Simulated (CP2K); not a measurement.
Input and output of a self-consistent single point for SiC (P6_3mc, 8 atoms in the cell) (CP2K)

Computed with PBE, GPW, DZVP-MOLOPT-SR-GTH basis, GTH-PBE potentials (GTH_POTENTIALS) run with CP2K 2026.2.

Input as run:

```
&GLOBAL
  PROJECT calc
  RUN_TYPE ENERGY_FORCE
  PRINT_LEVEL MEDIUM
&END GLOBAL
&FORCE_EVAL
  METHOD Quickstep
  STRESS_TENSOR ANALYTICAL
  &DFT
    BASIS_SET_FILE_NAME BASIS_MOLOPT
    POTENTIAL_FILE_NAME GTH_POTENTIALS
    &QS
      METHOD GPW
      EPS_DEFAULT 1E-10
    &END QS
    &MGRID
      CUTOFF 400
      REL_CUTOFF 50
      NGRIDS 5
    &END MGRID
    &SCF
      SCF_GUESS ATOMIC
      EPS_SCF 1E-7
      MAX_SCF 100
      ADDED_MOS 6
      &DIAGONALIZATION
        ALGORITHM STANDARD
      &END DIAGONALIZATION
      &MIXING
        METHOD BROYDEN_MIXING
        ALPHA 0.2
        NBUFFER 12
        BETA 1.5
      &END MIXING
      &SMEAR ON
        METHOD MARZARI_VANDERBILT
        SIGMA [eV] 0.1
      &END SMEAR
    &END SCF
    &KPOINTS
      SCHEME MONKHORST-PACK 8 8 2
      GAMMA_CENTERED T
    &END KPOINTS
    &XC
      &XC_FUNCTIONAL PBE
      &END XC_FUNCTIONAL
    &END XC
    &PRINT
      &MO
        EIGENVALUES T
        OCCUPATION_NUMBERS T
        NDIGITS 8
        FILENAME mo
        &EACH
          QS_SCF 0
        &END EACH
        ADD_LAST NUMERIC
      &END MO
      &MULLIKEN ON
      &END MULLIKEN
    &END PRINT
  &END DFT
  &SUBSYS
    &CELL
      A 3.08051000 0.00000000 0.00000000
      B -1.54025500 2.66780000 0.00000000
      C 0.00000000 0.00000000 10.08480000
      PERIODIC XYZ
    &END CELL
    &COORD
      SCALED
      Si       0.00000000     0.00000000     0.00000000
      Si       0.00000000     0.00000000     0.50000000
      Si       0.66666700     0.33333300     0.75018000
      Si       0.33333300     0.66666700     0.25018000
      C        0.00000000     0.00000000     0.81216000
      C        0.00000000     0.00000000     0.31216000
      C        0.66666700     0.33333300     0.56329000
      C        0.33333300     0.66666700     0.06329000
    &END COORD
    &KIND Si
      BASIS_SET DZVP-MOLOPT-SR-GTH
      POTENTIAL GTH-PBE-q4
    &END KIND
    &KIND C
      BASIS_SET DZVP-MOLOPT-SR-GTH
      POTENTIAL GTH-PBE-q4
    &END KIND
  &END SUBSYS
  &PRINT
    &FORCES ON
    &END FORCES
    &STRESS_TENSOR ON
    &END STRESS_TENSOR
  &END PRINT
&END FORCE_EVAL
```

The program printed (abridged):

```
 GLOBAL| Method name                                                        CP2K
 GLOBAL| Project name                                                       calc
 GLOBAL| Run type                                                   ENERGY_FORCE

 CELL| Volume [angstrom^3]:                                            82.878748
 CELL| Vector a [angstrom]:       3.081     0.000     0.000   |a| =     3.080510
 CELL| Vector b [angstrom]:      -1.540     2.668     0.000   |b| =     3.080510
 CELL| Vector c [angstrom]:       0.000     0.000    10.085   |c| =    10.084800
 CELL| Angle (b,c), alpha [degree]:                                    90.000000
 CELL| Angle (a,c), beta  [degree]:                                    90.000000
 CELL| Angle (a,b), gamma [degree]:                                   119.999999
 CELL| Numerically orthorhombic:                                              NO
 CELL| Periodicity                                                           XYZ

 DFT| Spin restricted Kohn-Sham (RKS) calculation                            RKS
 DFT| Multiplicity                                                             1
 DFT| Number of spin states                                                    1
 DFT| Charge                                                                   0
 DFT| XC density smoothing                                                  NONE
 DFT| XC derivatives                                                          PW

 QS| Method:                                                                 GPW
 QS| Density plane wave grid type                        NON-SPHERICAL FULLSPACE
 QS| Number of grid levels:                                                    5
 QS| Density cutoff [a.u.]:                                                200.0
 QS| Multi grid cutoff [a.u.]: 1) grid level                               200.0
   [... lines left out ...]
 BRILLOUIN| Wavefunction type                                            COMPLEX
 BRILLOUIN| List of Kpoints [2 Pi/Bohr]                                       68
 BRILLOUIN| Number           Weight            X              Y              Z
 BRILLOUIN|     1           0.01562       -0.37500       -0.37500        0.00000
 BRILLOUIN|     2           0.01562       -0.37500       -0.37500        0.50000
 BRILLOUIN|     3           0.01562       -0.37500       -0.25000        0.00000
   [... 65 lines left out ...]
 *******************************************************************************

 Extrapolation method: initial_guess

 Re-scaling the density matrix to get the right number of electrons
                  # Electrons              Trace(P)               Scaling factor
                           32                32.000                        1.000

 Number of electrons:                                                         32
 Number of occupied orbitals:                                                 16
 Number of molecular orbitals:                                                22

 Number of orbital functions:                                                104
 Number of independent orbital functions:                                    104
 SCF WAVEFUNCTION OPTIMIZATION

  Step     Update method      Time    Convergence         Total energy    Change
     1 NoMix/Diag. 0.20E+00      -     1.45620433       -39.0413525101 -3.90E+01
     2 Broy./Diag. 0.20E+00      -     0.03690581       -36.7702752038  2.27E+00
     3 Broy./Diag. 0.20E+00      -     0.12518558       -37.7403682751 -9.70E-01
     4 Broy./Diag. 0.20E+00      -     0.00451068       -38.7772580508 -1.04E+00
     5 Broy./Diag. 0.20E+00      -     0.00463024       -38.5322047126  2.45E-01
     6 Broy./Diag. 0.20E+00      -     0.00023198       -38.5230384938  9.17E-03
     7 Broy./Diag. 0.20E+00      -     0.00074168       -38.5524858537 -2.94E-02
   [... 10 lines left out ...]
    18 Broy./Diag. 0.20E+00      -     0.00000053       -38.5860097084 -2.53E-07
    19 Broy./Diag. 0.20E+00      -     0.00000064       -38.5860098907 -1.82E-07
    20 Broy./Diag. 0.20E+00      -     0.00000024       -38.5860114554 -1.56E-06
    21 Broy./Diag. 0.20E+00      -     0.00000023       -38.5860122935 -8.38E-07
    22 Broy./Diag. 0.20E+00      -     0.00000006       -38.5860119675  3.26E-07
  *** SCF run converged in    22 steps ***

  Electronic density on regular grids:        -31.9999999995        0.0000000005
  Core density on regular grids:               31.9999999957       -0.0000000043
  Total charge density on r-space grids:       -0.0000000038
  Total charge density g-space grids:          -0.0000000038

  Overlap energy of the core charge distribution:               0.00000000937716
  Self energy of the core charge distribution:                -94.37200141962494
  Core Hamiltonian energy:                                     25.81814227349344
  Hartree energy:                                              42.16096093265753
  Exchange-correlation energy:                                -12.19311376339023
  Smearing free energy correction:                              0.00000000000000
  Fermi energy:                                                 0.33295647132231

  Total energy:                                               -38.58601196748704

                     Mulliken Population Analysis

 #  Atom  Element  Kind  Atomic population                           Net charge
       1     Si       1          3.585164                              0.414836
       2     Si       1          3.585163                              0.414837
       3     Si       1          3.595632                              0.404368
       4     Si       1          3.595648                              0.404352
       5     C        2          4.409798                             -0.409798
       6     C        2          4.409780                             -0.409780
       7     C        2          4.409413                             -0.409413
       8     C        2          4.409402                             -0.409402
 # Total charge                             32.000000                  0.000000

 ENERGY| Total FORCE_EVAL ( QS ) energy [hartree]            -38.586011683306509

 FORCES| Atomic forces [hartree/bohr]
 FORCES|   Atom     x               y               z               |f|
 FORCES|      1 -4.87692046E-07  3.02713354E-07  2.02053866E-03   2.02053874E-03
 FORCES|      2  4.87683527E-07 -2.96454095E-07  2.01698428E-03   2.01698436E-03
 FORCES|      3 -5.28678740E-07  2.67391544E-07  5.47071449E-04   5.47071770E-04
 FORCES|      4  5.28671063E-07 -2.72248219E-07  5.46191963E-04   5.46192286E-04
 FORCES|      5  5.02359451E-07 -2.84860797E-07  4.13496021E-03   4.13496025E-03
 FORCES|      6 -5.02302149E-07  2.87428208E-07  4.12047135E-03   4.12047139E-03
 FORCES|      7 -4.77383573E-07  2.79684197E-07 -6.70400927E-03   6.70400929E-03
 FORCES|      8  4.77055388E-07 -2.83493433E-07 -6.68906947E-03   6.68906949E-03
 FORCES| Sum    -2.87079231E-10  1.60758251E-10 -6.86083141E-06
 FORCES| Total atomic force                                       6.86083142E-06

 STRESS| Analytical stress tensor [bar]
 STRESS|                        x                   y                   z
 STRESS|      x        1.72102365364E+04  -1.08315567867E+00  -5.96236202152E-05
 STRESS|      y       -1.08315567867E+00   1.72092212046E+04  -3.74262410731E-03
 STRESS|      z       -5.96236202152E-05  -3.74262410731E-03   2.40645255274E+04
 STRESS| 1/3 Trace                                             1.94946610894E+04
```

The run converged in 22 iterations.

The starting cell was generated: these elements placed on a structure prototype, without a prior relaxation; it need not be a known phase or ordering of this composition. Values carry the incompleteness of an atom-centred basis.

Cost on one core of a shared machine: roughly 60 s.
